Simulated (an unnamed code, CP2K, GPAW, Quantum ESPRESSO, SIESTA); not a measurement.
## Code comparison for Hf2Ge (I4/mcm, 6 atoms in the cell)

Self-consistent single point, at a second geometry (lattice scaled by 0.98). First geometry:

```xyz
6
Lattice="-3.2580 3.2580 2.6205 3.2580 -3.2580 2.6205 3.2580 3.2580 -2.6205" Properties=species:S:1:pos:R:3 pbc="T T T"
Hf     1.0149     2.2431     0.0000
Hf     2.2431     1.0149     2.6205
Hf     4.2730     1.0149     0.0000
Hf    -1.0149     2.2431     2.6205
Ge     0.0000     0.0000     1.3103
Ge     0.0000     0.0000     3.9308
```

Shared settings, as the unnamed code writes them: kpoints.mp_grid.grid = 5 5 5; scf.occupations.method = gaussian; scf.occupations.width = 0.1 eV. Potentials and cutoffs stand in the table.

```json
[
 {"code": "SIESTA", "model": "GGA PBEsol, numerical atomic orbitals DZP, PseudoDojo PBEsol standard norm-conserving potentials (rewritten from UPF to PSML)", "ΔF from the first geometry (meV/atom)": "46.9", "pressure (GPa)": "12.55", "largest force (eV/Å)": "0.477", "cutoff": "grid 300 Ry"},
 {"code": "CP2K", "model": "PBEsol, GPW, DZVP-MOLOPT-SR-GTH basis, GTH-PBE potentials (GTH_POTENTIALS)", "ΔF from the first geometry (meV/atom)": "69.7", "pressure (GPa)": "15.87", "largest force (eV/Å)": "0.377", "cutoff": "grid 500 Ry"},
 {"code": "unnamed code", "model": "PBEsol, PAW files made with PBE", "ΔF from the first geometry (meV/atom)": "45.3", "pressure (GPa)": "11.98", "largest force (eV/Å)": "0.174", "cutoff": "default"},
 {"code": "GPAW", "model": "PBEsol, GPAW PAW datasets PBEsol (made by gpaw-setup)", "ΔF from the first geometry (meV/atom)": "51.1", "pressure (GPa)": "13.07", "largest force (eV/Å)": "0.189", "cutoff": "600 eV"},
 {"code": "Quantum ESPRESSO", "model": "PBEsol, PseudoDojo standard norm-conserving (PBESOL) pseudopotentials", "ΔF from the first geometry (meV/atom)": "48.7", "pressure (GPa)": "12.61", "largest force (eV/Å)": "0.182", "cutoff": "80 Ry"}
]
```

On the unnamed code's run: spin-orbit coupling is off.

The spread over the programs that give each value: ΔF from the first geometry within 24.4 meV/atom; pressure within 3.89 GPa; largest force within 0.303 eV/Å.

SIESTA and CP2K use small atom-centred bases, whose incompleteness enters pressures, forces and empty levels differently from a plane-wave cutoff. The unnamed code's pressure is given at a fixed set of plane waves, as the other plane-wave codes print theirs; with its correction for the finite basis it is 12.04 GPa. In the pressure, CP2K (by 3.26) lies more than 1 GPa from the median of the plane-wave programs. In the largest force, SIESTA (0.477 eV/Å) and CP2K (0.377 eV/Å) lie well above the plane-wave programs, which give 0.174 to 0.189 eV/Å.

The starting cell comes from a database of computed structures (which also holds hypothetical and non-ambient phases and stackings), without a prior relaxation at this level. Its lattice was rescaled by a random factor within 2.5 % of one. For this run, on top of that: lattice scaled by 0.98.

Left out of this page: ABINIT (with a known weakness of the program); Elk and FLEUR (not drawn, or without a comparable value).

Keys are those of the unnamed code.
